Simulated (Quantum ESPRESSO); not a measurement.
Quantum ESPRESSO 7.5, DFT, PBE, plane waves, SSSP 1.1.2 efficiency PBE: CsCl-type NiAl, 4 atoms. Basis and mesh were picked for this test and aren't claimed converged.

| Item | Result |
|---|---|
| cell | 5.77, 2.89, 2.89 Å; 90, 90, 90° |
| task | scf |
| k mesh | 6×12×12 |
| ecutwfc | 45 Ry |
| ecutrho | 360 Ry |
| occupations | smearing |
| smearing | mv |
| degauss | 0.02 Ry |
| conv_thr | 4e-09 Ry |
| tprnfor | true |
| tstress | false |
| k-point pools (-nk) | 8 |
| diagonalization | david (default) |
| k-points computed | 112 |
| bands | 25 |
| electrons | 42 |
| G-vectors of the density | 37557 |
| FFT grid | 72×36×36 |
| symmetry operations | 16 |

One run each.

All on 8 ranks. Base settings, kept where nothing else is said: mixing_mode = plain (default), mixing_beta = 0.7 (default), mixing_ndim = 8 (default). The settings tried:
- mixing_ndim = 16
- the base settings
- mixing_ndim = 2
- mixing_ndim = 4
- mixing_mode = local-TF, mixing_beta = 0.2
- mixing_mode = local-TF, mixing_beta = 0.1
- mixing_beta = 0.1
- mixing_mode = TF, mixing_beta = 0.4
- mixing_beta = 1
- mixing_mode = local-TF
- mixing_mode = TF, mixing_beta = 1
- mixing_mode = local-TF, mixing_beta = 0.4
- mixing_beta = 0.2
- mixing_mode = TF, mixing_beta = 0.2
- mixing_mode = TF
- mixing_beta = 0.4
- mixing_mode = TF, mixing_beta = 0.1

Predict which of these converge in the fewest SCF iterations.

Fewest SCF iterations, with those close behind: mixing_beta = 0.2 (16); mixing_mode = local-TF, mixing_beta = 0.4 (16); mixing_mode = TF, mixing_beta = 0.4 (17); mixing_mode = local-TF (17); mixing_ndim = 4 (19). Most among those that reach the base run's result: mixing_ndim = 16 (47); mixing_mode = TF, mixing_beta = 0.1 (44). All converged.

```
setting                                    SCF iterations        end
-----------------------------------------  --------------  ---------
mixing_beta = 0.2                                      16  converged
mixing_mode = local-TF, mixing_beta = 0.4              16  converged
mixing_mode = TF, mixing_beta = 0.4                    17  converged
mixing_mode = local-TF                                 17  converged
mixing_ndim = 4                                        19  converged
mixing_mode = TF, mixing_beta = 1                      20  converged
mixing_beta = 0.1                                      22  converged
the base settings                                      23  converged
mixing_beta = 1                                        26  converged
mixing_mode = local-TF, mixing_beta = 0.2              26  converged
mixing_mode = TF, mixing_beta = 0.2                    27  converged
mixing_mode = TF                                       28  converged
mixing_beta = 0.4                                      29  converged
mixing_ndim = 2                                        36  converged
mixing_mode = local-TF, mixing_beta = 0.1              40  converged
mixing_mode = TF, mixing_beta = 0.1                    44  converged
mixing_ndim = 16                                       47  converged
```
